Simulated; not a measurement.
Consider a 12-atom supercell of W in the bcc (W type) structure (space group Im-3m, No. 229; a = 3.184 Å) at its relaxed geometry.

Method: PBE/PAW, without spin-orbit coupling.

One neutral defect a cell, atoms relaxed at fixed cell.

One change was made to it. Results:

| quantity | base | after |
|---|---|---|
| largest displacement of a host atom from its site in the perfect cell | – | 0.06 Å |
| pressure | 0.1 GPa | -6.3 GPa |

Name the change that was made.
(A) B on a W site
(B) Bi on a W site, symmetric start
(C) Li interstitial (started 1.61 Å from the nearest host atom)
(D) Cr on a W site

A, B on a W site. The B atom moved well off the centre of the site as it relaxed, and the pressure is that of this off-centre state. For comparison, the pressure in the other runs: Li interstitial (started 1.61 Å from the nearest host atom) gives 16.9 GPa; Cr on a W site gives -5.6 GPa; Bi on a W site, symmetric start gives 10.1 GPa.

The cell is small, so the values are those of an ordered compound at a high defect concentration; dilute-limit values will differ. Defects with a symmetric start kept the site's symmetry and may sit on a saddle; the others started slightly shaken. Starting moments died away, wholly or in part, for Cr on a W site; another magnetic solution may exist. Spin-polarised in the final run: Cr on a W site; the other runs are not.
